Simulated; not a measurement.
The parent structure is NbAs (space group I4_1md, No. 109; a = 3.4581 Å, c = 11.7643 Å).

Structures relaxed with r2SCAN, no SOC.

Base:

Simulated powder pattern, Co Kα, λ = 1.79026 Å (kinematic, ideal powder, no thermal factors, no anomalous dispersion; the 10 strongest lines at most, above 2 %, up to 2θ = 90°):

```csv
2θ (°),I/Imax (%),hkl
31.31,15,(101)
35.44,19,(004)
40.38,49,(103)
46.71,100,(112)
54.79,38,(105)
62.36,28,(200)
72.62,17,(107)
73.82,9.3,(204)
76.95,15,(213)
87.68,21,(215)
```

The change: every Nb is replaced by Sb, then cell and atoms are relaxed.

Q: Where do the lines fall after the change?

A: 
Simulated powder pattern, Co Kα, λ = 1.79026 Å (kinematic, ideal powder, no thermal factors, no anomalous dispersion; the 10 strongest lines at most, above 2 %, up to 2θ = 90°):

```csv
2θ (°),I/Imax (%),hkl
28.04,33,(004)
28.90,18,(101)
35.24,51,(103)
42.59,100,(112)
45.62,47,(105)
57.92,26,(200)
58.44,25,(107)
69.64,14,(213)
76.67,21,(215)
86.88,17,(217)
```

The indices refer to each structure's own conventional cell; one index is shown for lines that coincide.

Stability against distortions was not tested. As relaxed here, SbAs is a hypothetical phase, not in the database extracts checked. The final runs are not spin-polarised.
